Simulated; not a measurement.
Worked calculations on one periodic cell of amorphous Ge$_{20}$O$_{40}$: Ge20O40, 60 atoms, volume 1026.9 Å³, made by a melt-quench on the CHGNet potential and relaxed with DFT. O atoms were pushed apart under 1.9 Å during the dynamics, to hinder bonds among them. It is a model cell: composition and starting density were chosen by hand, and all elements were melted together. Cycles of charging were run to anneal it. These are PBE, scalar-relativistic without spin-orbit coupling (plane waves to 420 eV, PAW) values and carry that method's errors. Sampling: a 2×2×2 Γ-centred mesh; Fermi-Dirac width 0.02 eV; no spin polarisation. Its volume was relaxed, its shape was held as a cube, and it stands at a mean pressure of 0.0 GPa with stress components up to 1.1 GPa; the relaxation ran on the zone centre alone. Its density went from a set 3.51 to 3.38 g/cm³. The cell is small and was quenched far faster than a real film, so it is one sample of the glass.

### Question
Count formal charges (Ge +4, O -2). What does the count lead one to expect at the Fermi level, and what does the calculation give?

### Answer
20 × (+4) + 40 × (-2) = 0. The charges balance, so the anion-derived valence states can be full and a gap can open. On this mesh the highest filled and lowest empty level lie 1.79 eV apart; localised defect or tail levels set that (at the zone centre the more localised edge state sits most on one O atom with neighbours Ge 1.74 Å, Ge 1.93 Å), and the nearest spread-out levels lie 2.6 eV apart.

Four energies for an added electron at PBE on the zone centre alone (charged cells in a uniform background, spin-polarised): neutral at the neutral geometry -108587.902 eV; charged at the neutral geometry -108583.619 eV; charged and relaxed -108583.685 eV; neutral at the charged geometry -108587.804 eV.

### Question
Find the two relaxation energies and their sum, the reorganisation energy.

### Answer
On charging: -108583.619 − (-108583.685) = 0.066 eV. On discharging: -108587.804 − (-108587.902) = 0.098 eV. The sum is 0.164 eV. The carrier's level spreads over 37 of the 60 atoms' worth, more than a fifth of the atoms or a third of the atoms of its main element (six at least), and the sum is small, so it counts as a band carrier, whose relaxation energy shrinks as the cell grows. PBE's self-interaction favours spread-out carriers, so a hybrid can localise more.

The cell was scaled and its atoms relaxed again at each volume (the zone centre alone): 1026.9 Å³, -0.01 GPa; 1057.7 Å³, -0.87 GPa; 1088.5 Å³, -1.74 GPa.

### Question
Estimate the bulk modulus over this range from B = −dP/d ln V.

### Answer
Between the ends: −(-1.74 − -0.01) / ln(1088.5/1026.9) = 30 GPa, a mean over the range at 0 K with the atoms relaxed.
